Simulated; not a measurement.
# MgO: thickness series

The parent structure is MgO in the rock salt structure (space group Fm-3m, No. 225; a = 4.254 Å). Axes: x, y, z lie along the cube axes.

Free-standing slabs (2 atom(s) a layer) normal to the z axis with 15 Å of vacuum; in-plane cell held at bulk.

Calculations: PBE, no SOC.

Notes on the quantities. excess energy per area of both faces: slab less bulk energy over the cell's area: twice a surface energy.

```tsv
case	band gap	thickness between the outermost nuclei	excess energy per area of both faces
base	4.46 eV	–	–
1 layer	2.53 eV	–	–
2 layers	3.30 eV	2.19 Å	1.76 J/m²
3 layers	3.43 eV	4.30 Å	1.77 J/m²
4 layers	3.52 eV	6.43 Å	1.77 J/m²
5 layers	3.57 eV	8.56 Å	1.77 J/m²
6 layers	3.61 eV	10.68 Å	1.77 J/m²
7 layers	3.63 eV	12.81 Å	1.77 J/m²
```

Slab and bulk use different k-meshes, which limits the precision of the excess energy. Stability against distortions was not tested.
